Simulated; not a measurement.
Worked sum: energy of the reaction between neutral defects in Al2O3 (corundum, R-3c)

Consider the energy of the reaction between neutral defects in Al2O3 (corundum, R-3c). Reaction: cell B → cell A + Al (fcc). The sign is products less reactants.

A: a supercell of 80 sites of Al2O3 (corundum, R-3c) with Li on an Al site (6 O at 1.96–2.17 Å); partly filled levels (a metallic host or states in the gap) with PBE; spin state with PBE: parallel moments, net moment 2.0 μB a cell.

B: a supercell of 80 sites of Al2O3 (corundum, R-3c) with Li off the lattice sites (6 O at 1.96 Å and 2 Al at 2.17 Å); an odd number of electrons; spin state with PBE: no moments.

Method: PAW, neutral cells at 0 K with nuclei at rest, on structures from PBE. The program runs with its default PAW set. Larger cells are relaxed from a start prepared with the learned potential CHGNet, on a coarser mesh till forces fall under 0.03 eV/Å, which some starts already meet. A dispersion term (D3(BJ), or D4 for r2SCAN) was computed beside these levels and is taken off wherever the name lacks it. Space groups of crystals are read within 0.01 Å. Spin states are those reached from the starting moments, not proven ground states.

Total energies of the cells in eV, at zero smearing width. They compare only within one column; the weights balance every element.

| cell | atoms | weight | PBE |
|---|---|---|---|
| A: Al2O3:Li_Al | 80 | +1 | -44217.16808 |
| B: Al2O3:Li_i | 81 | −1 | -44758.05850 |
| Al (fcc) | 1 | +1 | -537.50370 |

PBE: (-44217.16808) − (-44758.05850) + (-537.50370) = 3.387 eV.

What follows from the PBE value: Per mole of the reaction as written, 3.387 eV × 96.485 = 326.8 kJ.
